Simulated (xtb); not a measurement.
xtb 6.7.1, GFN2-xTB: Ga(Cl)3(NH3) (N.[Cl][Ga]([Cl])[Cl]), 8 atoms. The geometry is a generated start, not checked to be a minimum at this level.

```
Property                   Value
-----------------  -------------
run flags                 --grad
method                  GFN2-xTB
--acc                1 (default)
--etemp (K)        300 (default)
basis functions               47
valence electrons             32
```

```xyz
8

Ga    -0.0581     0.7849     0.8650
Cl     1.9961     1.2121     1.0060
Cl    -0.9226    -0.4510     2.3296
Cl    -1.2949     2.1848    -0.1079
N      0.0570    -0.7550    -0.8273
H     -0.6468    -0.5509    -1.5343
H     -0.1066    -1.6921    -0.4642
H      0.9759    -0.7328    -1.2667
```

One run each on 1 thread. Values of broydamp tried: 0.02, 0.05, 0.1, 0.2, 0.4 (default), 0.6, 0.8, 1.

### Question
How does the count of SCC iterations change with broydamp, and where is it least?

### Answer
Fewest SCC iterations, within one of each other: 0.4 (default) with 12, 0.6 with 11. The count rises to 20 at 0.02. All converge to one solution.

| broydamp | SCC iterations | end |
|---|---|---|
| 0.02 | 20 | same solution |
| 0.05 | 19 | same solution |
| 0.1 | 17 | same solution |
| 0.2 | 15 | same solution |
| 0.4 (default) | 12 | same solution |
| 0.6 | 11 | same solution |
| 0.8 | 13 | same solution |
| 1 | 13 | same solution |
